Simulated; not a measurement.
Input:

```xyz
2
Lattice="4.5071 0.0000 0.0000 2.2535 3.9032 0.0000 2.2535 -1.3011 3.8191" Properties=species:S:1:pos:R:3 pbc="T T T"
Mg     0.0000     0.0000     0.0260
Te     4.5071     0.0000     2.8383
```

No spin polarisation.

Computed with an electronic-structure code, PBE, PAW, cutoff 420 eV, no spin-orbit coupling. Settings: 9×9×9 k-points, 0.05 eV Fermi–Dirac smearing.

Problem. Predict the pressure and space group.

Solution. The pressure (mean of the normal stresses, compression positive) comes out as 0.90 GPa and the space group is R3m (No. 160).

The cells carry an imposed strain or load. Whether these cells are dynamically stable was not tested. The cell was made from MgTe in the zinc blende structure (space group F-43m, No. 216) by this change: biaxial strain −2.08 %, plane normal [111], relaxed out of plane.
